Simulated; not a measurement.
# Si, alloy series

Consider Si in the hexagonal diamond (lonsdaleite) structure, not its usual cubic one (space group P6_3/mmc, No. 194; a = 3.825 Å, c = 6.325 Å).

The other end (x = 1) is C in the same hexagonal diamond structure, not graphite (space group P6_3/mmc, No. 194): 5.63 Å³/atom, gap 3.05 eV.

C replaces a fraction x of Si; each row is one arrangement (x, atoms in the cell, starting space group or random), fully relaxed.

Level of theory: PBEsol, no spin-orbit coupling.

Notes on the quantities. deviation of the volume from the linear: Vegard-type) interpolation.

```csv
variant,band gap,shortest interatomic distance,deviation of the volume from the linear
base,0.30 eV,234.8 pm,–
"x(C) = 0.25, 8 atoms, P-6m2",zero,190.5 pm,-11.3 %
"x(C) = 0.375, 8 atoms, P3m1",zero,189.1 pm,-18.4 %
"x(C) = 0.625, 8 atoms, Pm",zero,157.9 pm,-17.4 %
"x(C) = 0.75, 8 atoms, Pmm2",zero,154.2 pm,-11.0 %
"x(C) = 0.75, 8 atoms, P2/m",0.27 eV,155.6 pm,-10.8 %
```

Each row is one hypothetical ordered arrangement in a small cell, which overstates ordering effects compared with a random alloy. No symmetry-breaking start was tried, so stability is untested. Whether a small gap is open or closed can change with the level of theory.
